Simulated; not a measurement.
Consider the following.

```yaml
crystal:
  lattice:
    - [0.00000, 2.78050, 2.78050]
    - [2.78050, 0.00000, 2.78050]
    - [2.78050, 2.78050, 0.00000]
  atoms:
    - { symbol: Ge, position: [0.00000, 0.00000, 0.00000] }
    - { symbol: Se, position: [0.50000, 0.50000, 0.50000] }
```

No spin polarisation.

Electron doping at 2.0×10^21 cm⁻³ (0.0860 per cell), with a uniform compensating background at fixed cell and a 300 K Fermi–Dirac width.

Level of theory: PBEsol (PAW; 420 eV plane waves; no spin-orbit coupling). k-mesh 24×24×24 (Γ-centred); smearing 0.0259 eV (Fermi–Dirac).

### Question
What is the computed gap character?

### Answer
Indirect, L → k = (0, 0.042, -0.458) in the run's primitive reciprocal basis.

### Question
What is the computed Fermi level relative to the doped band's edge (positive inside the band; to 0.05 eV)?

### Answer
+0.40 eV.

### Question
Estimate the gap between the host's bands.

### Answer
0.15 eV.

Charged cell with a jellium background: band edges are those of the host's band count, energies are not comparable with the neutral cell, and many-body gap narrowing is missing. Stability against distortions was not tested. The cell was made from GeSe in the rock salt structure (space group Fm-3m, No. 225; a cell from a computed database, its experimental status unchecked) by this change: electrons 2.0×10^21 cm⁻³.
